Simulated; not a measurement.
## Report: zincblende BN (F-43m), biaxial stress in the (001) plane

Cell and atoms are relaxed with PBEsol to each stress (compression positive); bands and masses by PBE, rigid bands (plane waves, PAW, scalar-relativistic). Strains are changes of length against the unloaded cell.

```cif
data_BN
_chemical_formula_sum 'B1 N1'
_space_group_name_H-M_alt 'P 1'
_space_group_IT_number 1
_cell_length_a 2.54960
_cell_length_b 2.54960
_cell_length_c 2.54960
_cell_angle_alpha 60.000
_cell_angle_beta 60.000
_cell_angle_gamma 60.000
loop_
_space_group_symop_operation_xyz
  'x, y, z'
loop_
_atom_site_label
_atom_site_type_symbol
_atom_site_fract_x
_atom_site_fract_y
_atom_site_fract_z
_atom_site_occupancy
B1 B 0.00000 0.00000 0.00000 1
N1 N 0.25000 0.25000 0.25000 1
```

| stress (GPa) | strain [001] (%) | strain [100] (%) | gap (eV) | mₑ* [001] | mₑ* [100] | mₕ* [001] | mₕ* [100] |
|---|---|---|---|---|---|---|---|
| -18.00 | -1.01 | 2.19 | 3.903 | 0.89 | 0.31 | 0.70 | 0.62 |
| -9.00 | -0.49 | 1.05 | 4.194 | 0.91 | 0.31 | 0.81 | 0.68 |
| 0 | 0 | 0 | 4.481 | 0.39 | 0.39 | 0.70 | 0.70 |
| 18.00 | 0.86 | -1.89 | 4.252 | 0.31 | 0.45 | 0.58 | 0.58 |

[001] is the normal of the loaded plane; [010] strains as [100]. Masses are conductivity masses at 300 K in electron masses.

From the two loads next to zero, find the biaxial modulus and the ratio of out-of-plane to in-plane strain.

Between -9.00 and 18.00 GPa the strain along [100] changes by -2.94 % and that along [001] by 1.35 %. The modulus is 27.00/0.0294 = 920 GPa and the ratio of the strains 0.46 (PBEsol, atoms relaxed). For a cubic (001) plane the ratio is 2C₁₂/C₁₁ and the modulus C₁₁ + C₁₂ − 2C₁₂²/C₁₁, which gives C₁₁ ≈ 820 GPa and C₁₂ ≈ 188 GPa.

Is the response still linear at the largest tension?

The modulus predicts 1.96 % at -18.00 GPa; the table has 2.19 %, so the crystal is softer there.

How fast does the gap move on either side of zero load?

Under tension, (4.194 − 4.481) eV over -9.00 GPa = 32 meV/GPa, or about -27 eV per unit strain; under compression, (4.252 − 4.481) eV over 18.00 GPa = -13 meV/GPa, or about 12 eV per unit strain. The two slopes part by 45 meV/GPa; gaps are resolved to about 0.01 eV, which allows 2 meV/GPa, so they differ, even in sign: the gap has a turning point near zero load.

Take the carrier density and the relaxation time as fixed, so that ρ ∝ m*. What gauge factor (Δρ/ρ)/ε follows for current along [100] at the loads next to zero?

electrons at -9.00 GPa: (0.31/0.39 − 1)/0.0105 ≈ -20; electrons at 18.00 GPa: (0.45/0.39 − 1)/-0.0189 ≈ -8.1; holes at 18.00 GPa: (0.58/0.70 − 1)/-0.0189 ≈ 9.1. These are means over a finite load; the small-strain gauge factor differs, most where the load has already emptied the upper valleys or bands. Carriers and loads whose mass moves by under 12 % aren't resolved and aren't listed. The change of shape, which adds a term of order 1 to 2, and that of the scattering between valleys or bands are left out.

Masses are those of dilute carriers in rigid bands with one relaxation time, without polarons. Third decimals of gaps are kept for the arithmetic. Spin-orbit coupling is left out. Every relaxation keeps the zincblende phase (space group I-4m2 under this load), so a transition, a distortion that breaks the symmetry or fracture can't show.
